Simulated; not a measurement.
An input for TiSe2 on GaS (TiSe2 octahedral (1T); facing Se atop S, which symmetry holds and which is mostly a maximum against sliding; layers strained to one cell):

Input:
```yaml
crystal:
  lattice:
    - [3.591342004, 0.0, 0.0]
    - [-1.795671002, 3.110193408, 0.0]
    - [0.0, 0.0, 28.84]
  atoms:
    - { symbol: S, position: [0.6666667, 0.3333333, 0.3120666] }
    - { symbol: Ga, position: [0.3333333, 0.6666667, 0.3498613] }
    - { symbol: Ga, position: [0.3333333, 0.6666667, 0.4351595] }
    - { symbol: S, position: [0.6666667, 0.3333333, 0.4729542] }
    - { symbol: Se, position: [0.6666667, 0.3333333, 0.5804438] }
    - { symbol: Ti, position: [0.3333333, 0.6666667, 0.6341886] }
    - { symbol: Se, position: [0.0, 0.0, 0.6879334] }
  symmetry: { detect: true }
basis:
  ecutwfc: 420
  ecutrho_ratio: 4
  xc_grid: 2
kpoints:
  mp_grid: { grid: [15, 15, 1] }
hamiltonian:
  xc: pbe
  dispersion: none
  pseudopotentials: { kind: paw }
scf:
  n_extra_bands: 19
  occupations: { method: fermi_dirac, width: 0.05 }
output:
  forces: true
  eigenstates:
    kpoints:
      - [0.0, 0.0, 0]
      - [0.333333, 0.333333, 0]
      - [-0.5, 0.0, 0]
      - [0.166667, 0.166667, 0]
    e_range: [-3, 3.5]
    localisation: true
efield:
  axis: 3
  dipole_correction: true
relax:
  f_tol: 0.012
  max_steps: 80
```

All values below come from PBE (plane waves to 420 eV, PAW). Scalar-relativistic, without spin–orbit coupling; the runs are not spin-polarised. Its k-point mesh 15×15×1, Fermi–Dirac width 0.05 eV. A dipole correction is on.

What does the end of the output print (band table and long remarks left out, numbers rounded to eight decimals)?


```
SCF converged after 8 iterations
Free energy (F): -22813.973026 eV
Harris-Foulkes:  -22813.973026 eV  (|F-HF|=2.16e-8)
Internal energy: -22813.967033 eV  (E = F + TS)
E sigma→0 (E₀):  -22813.970029 eV
Entropy (-TS):   -0.005993 eV (-0.856 meV/atom)
Fermi energy:    0.842100 eV
Dipole field:    D = -0.001260 V/Å  (p = -0.002243 e·Å, saw-weighted, corrected)
Work function:   Φ+ = 5.3895 eV   Φ− = 5.3531 eV
Levels:          The Fermi level and band energies are counted from a zero that moves with the ramp; work functions are not
--- Per-component energies (eV) ---
  E_band       = -1679.151037
  E_kinetic    = 950.886029
  E_local      = -71305.467092  (includes V_loc(G=0)·N_el)
  E_nonlocal   = -277.628761
  E_hartree    = 35062.880919
  E_xc         = -637.424401
  E_vxc        = -607.884973  (∫ρ·V_xc dr)
  E_paw        = -10048.202493  (= ΣΔE_a)
  E_vpaw       = -564.897406  (= ΣTr[D̂ρ^β])
  E_aug_tail   = -0.001291  (compensation charges beyond the density's cutoff)
  E_efield     = 0.000001  (sawtooth field / dipole correction)
  E_vefield    = 0.081864  (∫n·V_field dr)
  E_ewald      = 23440.990055
  E_smearing   = -0.005993  (= −TS)
  E_closure    = 0.000000  (closes the sum)
  Σ components = -22813.973026   (vs F -22813.973026, Δ=0.00e0)
--- Forces (eV/Å), atoms counted from 1 ---
  atom   1  S      0.00000000    0.00000000    -0.00024060
  atom   2  Ga    0.00000000     0.00000000     0.00122242
  atom   3  Ga    0.00000000     0.00000000    -0.00065230
  atom   4  S      0.00000000    0.00000000    -0.00079295
  atom   5  Se     0.00000000     0.00000000     0.00094370
  atom   6  Ti    0.00000000     0.00000000    -0.00066296
  atom   7  Se     0.00000000    0.00000000     0.00011567
  max |Σ_I F_I| component: 6.70e-5 eV/Å
--- Relaxed structure (12 steps of the walk, 12 accepted, 0 SCFs on fresh bases) ---
  F+E_penalty+E_count = -22813.97302588 eV   max|allowed force component| = 1.232e-3 eV/Å
  atoms:
    - { symbol: S, position: [0.66666667, 0.33333333, 0.29053745] }
    - { symbol: Ga, position: [0.33333333, 0.66666667, 0.32871159] }
    - { symbol: Ga, position: [0.33333333, 0.66666667, 0.41436129] }
    - { symbol: S, position: [0.66666667, 0.33333333, 0.45254126] }
    - { symbol: Se, position: [0.66666667, 0.33333333, 0.60922407] }
    - { symbol: Ti, position: [0.33333333, 0.66666667, 0.66214546] }
    - { symbol: Se, position: [0.0, 0.0, 0.71508628] }
```

Cost: around 7 core-minutes (rough).
